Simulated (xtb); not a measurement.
xtb 6.7.1, GFN2-xTB: Ti(Cl)2(NMe2)2(HNMe2) (C[N](C)[Ti]([Cl])([Cl])([N](C)C)<-[NH](C)C), 31 atoms. The geometry is a generated start, not checked to be a minimum at this level.

```yaml
method: GFN2-xTB
"--acc": 1 (default)
"--etemp (K)": 300 (default)
detailed input (--input): "none: ANC optimiser, Lindh (1995) Hessian, microcycle=20, maxdispl=1.0, hlow=0.01 (default)"
basis_functions: 85
valence_electrons: 76
```

Charge 0 and multiplicity 1 are set for this test and not shown to be the ground state.

The structure is relaxed from this start with --opt LEVEL for the levels crude, sloppy, loose, lax, normal, tight, vtight, extreme, once each. Up to the end of the extreme run atoms move by at most 2.6 Å along an axis.

Task: What is the loosest level that ends within 20 meV of the extreme run, and how many cycles does it take?

Result: normal: 83 cycles against 102, ending 0.38 meV above.

```
level    cycles  energy above the extreme run (meV)  gradient norm (eV/Å)
-------  ------  ----------------------------------  --------------------
crude         1                                 300                  0.14
sloppy        1                                 300                  0.14
loose         1                                 300                  0.14
lax           2                                 300                 0.062
normal       83                                0.38                 0.020
tight        89                               0.094                 0.013
vtight       96                               0.014                0.0085
extreme     102                                   —                0.0024
```
